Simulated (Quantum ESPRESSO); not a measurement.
Output of a Quantum ESPRESSO run (abridged):

```
     file C.pbe-n-kjpaw_psl.1.0.0.UPF: wavefunction(s)  2S 2P renormalized
     G-vector sticks info
     --------------------
     sticks:   dense  smooth     PW     G-vecs:    dense   smooth      PW
     Sum         721     361    121                15127     5351    1021

     bravais-lattice index     =            4
     lattice parameter (alat)  =       5.3749  a.u.
     unit-cell volume          =     130.9157 (a.u.)^3
     number of atoms/cell      =            2
     number of atomic types    =            2
     number of electrons       =        18.00
     number of Kohn-Sham states=           13
     kinetic-energy cutoff     =      45.0000  Ry
     charge density cutoff     =     360.0000  Ry
     scf convergence threshold =      1.0E-09
     mixing beta               =       0.7000
     number of iterations used =            8  plain     mixing
     Exchange-correlation= SLA  PW   PBX  PBC
                           (   1   4   3   4   0   0   0)

     crystal axes: (cart. coord. in units of alat)
               a(1) = (   1.000000   0.000000   0.000000 )
               a(2) = (  -0.500000   0.866025   0.000000 )
               a(3) = (   0.000000   0.000000   0.973548 )

     reciprocal axes: (cart. coord. in units 2 pi/alat)
               b(1) = (  1.000000  0.577350 -0.000000 )
               b(2) = (  0.000000  1.154701  0.000000 )
               b(3) = (  0.000000 -0.000000  1.027171 )

     ./W_pbe_v1.2.uspp.F.UPF
     Pseudo is Ultrasoft + core correction, Zval = 14.0
     Using radial grid of  923 points,  8 beta functions with:
     Q(r) pseudized with  6 coefficients,  rinner =    1.350   1.350   1.350
                                                       1.350   1.350   1.350
                                                       1.350

     ./C.pbe-n-kjpaw_psl.1.0.0.UPF
     Pseudo is Projector augmented-wave + core cor, Zval =  4.0
     Shape of augmentation charge: PSQ
     Using radial grid of 1073 points,  4 beta functions with:
     Q(r) pseudized with 0 coefficients

     atomic species   valence    mass     pseudopotential
     W                14.00   183.84000     W ( 1.00)
     C                 4.00    12.01100     C ( 1.00)

     12 Sym. Ops. (no inversion) found

   Cartesian axes

     site n.     atom                  positions (alat units)
         1        W      tau(   1) = (   0.0000000   0.0000000   0.0000000  )
         2        C      tau(   2) = (   0.5000000   0.2886751   0.4867739  )

     number of k points=    60  Fermi-Dirac smearing, width (Ry)=  0.0073
                       cart. coord. in units 2pi/alat
        k(    1) = (   0.0000000   0.0000000   0.0000000), wk =   0.0030864
        k(    2) = (   0.0000000   0.0000000   0.1283964), wk =   0.0061728
        k(    3) = (   0.0000000   0.0000000   0.2567927), wk =   0.0061728
   [... 57 lines left out ...]

     Dense  grid:    15127 G-vectors     FFT dimensions: (  36,  36,  32)

     Smooth grid:     5351 G-vectors     FFT dimensions: (  24,  24,  24)

     Initial potential from superposition of free atoms

     starting charge      17.8996, renormalised to      18.0000

     negative rho (up, down):  6.337E-02 0.000E+00

     Self-consistent Calculation

     iteration #  1     ecut=    45.00 Ry     beta= 0.70
     Davidson diagonalization with overlap
     ethr =  1.00E-02,  avg # of iterations =  2.0

     negative rho (up, down):  6.513E-02 0.000E+00

     total energy              =    -177.34984940 Ry
     estimated scf accuracy    <       0.47531959 Ry

     iteration #  2     ecut=    45.00 Ry     beta= 0.70
     Davidson diagonalization with overlap
     ethr =  2.64E-03,  avg # of iterations =  2.0

     negative rho (up, down):  6.730E-02 0.000E+00

     total energy              =    -177.44249988 Ry
     estimated scf accuracy    <       0.78870898 Ry

     iteration #  3     ecut=    45.00 Ry     beta= 0.70
     Davidson diagonalization with overlap
     ethr =  2.64E-03,  avg # of iterations =  2.0

     negative rho (up, down):  6.761E-02 0.000E+00

     total energy              =    -177.59057415 Ry
     estimated scf accuracy    <       0.00190117 Ry

   [... 4 blocks of this kind left out ...]

     iteration #  8     ecut=    45.00 Ry     beta= 0.70
     Davidson diagonalization with overlap
     ethr =  1.47E-10,  avg # of iterations =  3.7

     negative rho (up, down):  6.799E-02 0.000E+00

     total energy              =    -177.59098516 Ry
     estimated scf accuracy    <          1.5E-09 Ry

     iteration #  9     ecut=    45.00 Ry     beta= 0.70
     Davidson diagonalization with overlap
     ethr =  8.37E-12,  avg # of iterations =  2.1

     negative rho (up, down):  6.799E-02 0.000E+00

     End of self-consistent calculation

          k = 0.0000 0.0000 0.0000 (   671 PWs)   bands (ev):

   -51.5682 -15.5513 -15.4262 -15.4262   7.3072  17.5844  18.6447  18.6447
    22.4205  25.8656  25.8656  28.3065  28.3065

          k = 0.0000 0.0000 0.1284 (   659 PWs)   bands (ev):

   -51.5599 -15.6985 -15.4132 -15.4132   7.7235  17.4112  18.8297  18.8297
    22.4290  24.6292  24.6292  28.9129  28.9130

   [... 58 blocks of this kind left out ...]

     the Fermi energy is    22.3402 ev

!    total energy              =    -177.59098516 Ry
     estimated scf accuracy    <          2.2E-11 Ry
     smearing contrib. (-TS)   =      -0.00074897 Ry
     internal energy E=F+TS    =    -177.59023618 Ry

     The total energy is F=E-TS. E is the sum of the following terms:
     one-electron contribution =      -6.47741209 Ry
     hartree contribution      =      16.19189550 Ry
     xc contribution           =     -46.11818240 Ry
     ewald contribution        =    -135.01709032 Ry
     one-center paw contrib.   =      -6.16944688 Ry

     convergence has been achieved in   9 iterations

     negative rho (up, down):  6.799E-02 0.000E+00

     Forces acting on atoms (cartesian axes, Ry/au):

     atom    1 type  1   force =     0.00000000    0.00000000    0.00000000
     atom    2 type  2   force =     0.00000000    0.00000000    0.00000000

     Total force =     0.000000     Total SCF correction =     0.000000

     negative rho (up, down):  6.799E-02 0.000E+00
          total   stress  (Ry/bohr**3)                   (kbar)     P=      371.65
   0.00239326   0.00000000   0.00000000          352.06        0.00        0.00
   0.00000000   0.00239326   0.00000000            0.00      352.06        0.00
   0.00000000   0.00000000   0.00279273            0.00        0.00      410.83

   JOB DONE.
```

Task: Reconstruct the input of this run.

Result: Other spellings and defaults could give the same log, and not every line can be read from it. The input that was run (DFT, PBE, plane waves, SSSP 1.1.2 efficiency (PBE) pseudopotentials):

```fortran
&CONTROL
 calculation = 'scf',
 outdir = './tmp/',
 pseudo_dir = './',
 tprnfor = .true.,
 tstress = .true.,
/
&SYSTEM
 ibrav = 4,
 celldm(1) = 5.37486994,
 celldm(3) = 0.9735478761,
 nat = 2,
 ntyp = 2,
 ecutwfc = 45,
 ecutrho = 360,
 occupations = 'smearing',
 smearing = 'fd',
 degauss = 0.0073499,
/
&ELECTRONS
 conv_thr = 1.0d-9,
/
ATOMIC_SPECIES
W    183.8400  W_pbe_v1.2.uspp.F.UPF
C     12.0110  C.pbe-n-kjpaw_psl.1.0.0.UPF
ATOMIC_POSITIONS {crystal}
W     0.00000000    0.00000000    0.00000000
C     0.66666667    0.33333333    0.50000000
K_POINTS {automatic}
9 9 8  0 0 0
```

The starting cell comes from a database of computed structures (which also holds hypothetical and non-ambient phases and stackings), without a prior relaxation at this level. Its lattice was rescaled by a random factor within 2.5 % of one. Spin polarisation is off. With a pressure of about 37 GPa the cell is away from its equilibrium volume at this level.
